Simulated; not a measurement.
SnO2 under load (space group P4_2/mnm), PBE, rigid bands. Condition of this run: uniaxial stress along c of 8 GPa (compression positive) (the target of the relaxation). Band gap 1.19 eV, N_c = 2.53e18 cm⁻³ and N_v = 4.87e19 cm⁻³ at 300 K, conductivity masses along x (a = (4.81, 0.00, 0.00) Å; b = (0.00, 4.81, 0.00) Å; c = (0.00, 0.00, 3.13) Å) of 0.228 mₑ (electrons) and 1.39 mₑ (holes). Take k_BT = 0.02585 eV.

Task: What thermal injection velocity √(2k_BT/πm) limits a ballistic channel along the direction named?

Result: 1.13e7 cm/s for electrons and 4.56e6 cm/s for holes, a ratio of √(m_h/m_e) = 2.47, for dilute carriers.

Task: Find the intrinsic carrier density and the intrinsic Fermi level.

Result: n_i = √(N_c N_v) exp(−E_g/2k_BT) = 1.11e19 × exp(−23.02) = 1.1e9 cm⁻³. The level lies (k_BT/2) ln(N_v/N_c) = 38 meV from mid-gap (positive towards the conduction band). Each 0.1 eV added to the gap lowers n_i by a factor of 6.9.

Rigid bands with the computed gap, which PBE puts far below the measured one in SnO2, so the real intrinsic density is lower by many orders of magnitude; masses take one relaxation time for all states. Spin-orbit coupling is left out; where it splits the top of the valence band, N_v and the p-type Seebeck coefficient come out somewhat high without it. Geometry: cell and atoms relaxed with PBEsol.
